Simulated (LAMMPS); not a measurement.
Impacts with the tilt varied (azimuth 22°, or 0° at normal incidence); first case: 40 independent impacts of a 50 eV Si atom on a fresh (001) slab of C (diamond structure) at 300 K, 0° from the normal (azimuth 0°), each followed for 4.6 ps in a slab 29 Å deep.

All values are model results, not measurements: classical MD, pair style tersoff/zbl, file SiC.tersoff.zbl, run in LAMMPS.

```csv
tilt (°),sputter yield,vacant sites below 4 Å,mean depth of stopped ions,reflected
0,0 atoms/ion,0,-0.68 ± 0.10 Å,0 of 40
7,0 atoms/ion,0,-0.50 ± 0.08 Å,0 of 40
45,0.10 ± 0.05 atoms/ion,0,-0.51 ± 0.07 Å,1 of 40
```

Caution: no electronic stopping, which lengthens ranges.

Caution: depths under zero lie above the old surface, the extra atoms can include the ion, and sites are counted after a short relaxation.

Caution: the (001) face starts bulk-cut, without dimer rows.

Errors shown are sampling errors alone.
